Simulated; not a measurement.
A 97-atom cell of Al on the Si site + 1 H in 4H silicon carbide, charge 0, off equilibrium (a step of a relaxation). Method: PBE, PAW (plane waves to 420 eV). 2×2×2 shifted k-points, no spin polarisation. The relaxation began from host sites, with small random moves. Other starts of this defect can end lower.

```
97
Lattice="9.282 0.000 0.000 0.000 10.718 0.000 0.000 0.000 10.129" Properties=species:S:1:pos:R:3 pbc="T T T"
Al     0.046    -0.435     5.221
Si    -0.006     0.015    10.166
Si    -0.012     1.850     2.521
Si     0.000     3.583     7.589
Si     1.536     0.880     7.633
Si     1.569     2.738     5.095
Si     1.550     2.689    10.130
Si     1.552     4.491     2.527
C     -0.002     0.018     1.901
C     -0.008    -0.020     7.006
C     -0.025     2.070     4.309
C     -0.002     3.578     9.498
C      1.543     0.897     9.509
C      1.567     2.706     1.882
C      1.530     2.668     6.933
C      1.556     4.524     4.428
Si    -0.009     5.394     5.059
Si    -0.006     5.360    10.127
Si    -0.005     7.152     2.542
Si    -0.033     8.915     7.644
Si     1.550     6.249     7.600
Si     1.612     8.017     5.048
Si     1.550     8.037    10.129
Si     1.562     9.817     2.507
C     -0.006     5.376     1.898
C     -0.003     5.374     6.956
C     -0.004     7.151     4.432
C     -0.007     8.941     9.548
C      1.548     6.247     9.495
C      1.548     8.033     1.897
C      1.559     8.031     6.979
C      1.593     9.771     4.455
Si     3.086    -0.004     5.069
Si     3.091    -0.002    10.118
Si     3.093     1.789     2.521
Si     3.096     3.565     7.587
Si     4.659     0.886     7.597
Si     4.628     2.654     5.057
Si     4.641     2.675    10.119
Si     4.640     4.457     2.521
C      3.087    -0.001     1.895
C      3.100    -0.029     6.968
C      3.092     1.765     4.447
C      3.092     3.568     9.488
C      4.641     0.890     9.493
C      4.638     2.674     1.890
C      4.640     2.667     6.955
C      4.637     4.444     4.434
Si     3.110     5.368     5.064
Si     3.091     5.357    10.118
Si     3.108     7.142     2.521
Si     3.081     8.932     7.589
Si     4.638     6.244     7.593
Si     4.641     8.044     5.067
Si     4.640     8.033    10.114
Si     4.637     9.824     2.526
C      3.100     5.356     1.879
C      3.099     5.354     6.964
C      3.120     7.133     4.424
C      3.087     8.930     9.498
C      4.638     6.253     9.496
C      4.641     8.037     1.884
C      4.636     8.033     6.965
C      4.641     9.818     4.420
Si     6.201    -0.030     5.058
Si     6.191     0.003    10.125
Si     6.193     1.793     2.523
Si     6.191     3.553     7.582
Si     7.729     0.909     7.588
Si     7.693     2.747     5.055
Si     7.732     2.690    10.113
Si     7.727     4.490     2.532
C      6.187     0.004     1.892
C      6.170    -0.007     6.957
C      6.197     1.783     4.426
C      6.185     3.572     9.485
C      7.734     0.903     9.514
C      7.715     2.710     1.876
C      7.718     2.675     6.947
C      7.726     4.504     4.429
Si     6.161     5.358     5.066
Si     6.183     5.356    10.125
Si     6.181     7.145     2.534
Si     6.191     8.914     7.596
Si     7.730     6.233     7.607
Si     7.698     8.031     5.083
Si     7.724     8.040    10.143
Si     7.718     9.805     2.518
C      6.181     5.364     1.890
C      6.181     5.351     6.962
C      6.159     7.126     4.430
C      6.186     8.926     9.502
C      7.737     6.253     9.502
C      7.723     8.043     1.905
C      7.739     8.053     6.970
C      7.668     9.766     4.452
H     -0.053     1.045     4.695
```

Problem. Which atoms (counted from 1) feel the largest forces, and how much energy is released by the end of this relaxation?

Solution. 
```tsv
atom	Fx	Fy	Fz	size (eV/Å)
C32	2.26	-0.40	-2.02	3.06
C10	0.00	0.64	2.32	2.40
Si3	0.18	-0.27	-2.08	2.11
C11	0.54	-0.70	1.85	2.05
H97	-0.18	1.52	-0.55	1.63
Al1	-1.45	-0.71	-0.04	1.61
```
Relaxation lowers the energy by 0.91 eV.
